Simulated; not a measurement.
# W: response to strain

Take W in the bcc (W type) structure (space group Im-3m, No. 229; a = 3.184 Å; relaxed with 0.1 eV smearing) as the base. Axes: x, y, z lie along the cube axes.

Strains are applied to the cell and any free atomic positions relax; under biaxial strain the out-of-plane vector relaxes too.

The values are results of plane-wave PAW DFT at the PBE level (unnamed code 420 eV), no spin-orbit coupling, not measurements.

Candidates:
(a) biaxial strain +4.37 %, plane normal [001], relaxed out of plane
(b) strain tensor (xx, yy, zz, yz, xz, xy) = (−0.71, −2.24, +0.30, −0.13, +0.05, +0.09) %
(c) strain tensor (xx, yy, zz, yz, xz, xy) = (−0.15, −1.11, +0.58, +0.17, +0.65, +0.88) %
(d) uniaxial strain ε_zz = −4.35 %
(e) uniaxial strain ε_zz = +2.54 %

Notes on the quantities. energy relative to the base: free energy F.

**Question.** Order them by energy relative to the base, highest first.

**Answer.** (a) biaxial strain +4.37 %, plane normal [001], relaxed out of plane (+97 meV/atom), (d) uniaxial strain ε_zz = −4.35 % (+54 meV/atom), (b) strain tensor (xx, yy, zz, yz, xz, xy) = (−0.71, −2.24, +0.30, −0.13, +0.05, +0.09) % (+17 meV/atom), (e) uniaxial strain ε_zz = +2.54 % (+16 meV/atom), (c) strain tensor (xx, yy, zz, yz, xz, xy) = (−0.15, −1.11, +0.58, +0.17, +0.65, +0.88) % (+6.5 meV/atom)

Stability against distortions was not tested. The final runs are not spin-polarised.
